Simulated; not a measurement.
Registries of GaN-ML on BP-ML (BP-ML is planar boron phosphide; BP-ML and GaN-ML a predicted or substrate-bound sheet, here free; layers strained to one cell); energies are over the lowest registry tried, which need not be among these:

A. antiparallel, shifted by (1/3,2/3); facing N atop P
B. parallel, shifted by (1/3,2/3); facing Ga atop P
C. parallel, no shift; facing Ga atop B and N atop P

Computed with PBE+D3(BJ) (plane waves to 420 eV, PAW). No spin–orbit coupling; PBE gaps are too small against experiment. A dipole correction is on.

Problem. Order them by energy over the lowest registry, lowest first.

Solution. B (0.0 meV/Å²), A (6.5 meV/Å²), C (7.1 meV/Å²)
